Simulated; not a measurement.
Functionals compared on a constructed model of the (0001) surface of hcp Os, a pseudomorphic layer of Ni in the host's stacking (bottom of the slab: a bare face, its two planes held), in the program (plane waves, PAW). The structure was relaxed with PBE; the other rows are single points on it. Cutoff 420 eV.

Model: 7-atom slab, 13.2 Å thick at the start, 16x16x1 mesh, Fermi-Dirac 0.1 eV, dipole correction, 2 atoms held, the rest relaxed; held to the start's symmetry, so lower structures may exist; spin-polarised, no spin-orbit, no U. The starting moment vanished. It is one candidate, not shown to be the stable structure of the face. These notes are the PBE run's.

```
functional  work function of the top face (eV)  magnetic moment of the cell (μB)         rough cost of the single point
----------  ----------------------------------  --------------------------------  -------------------------------------
PBE                                       4.70                              0.00                                      –
RPBE                                      4.52                              0.00  about 6 core-minutes (a rough figure)
```

The program is an electronic-structure code.
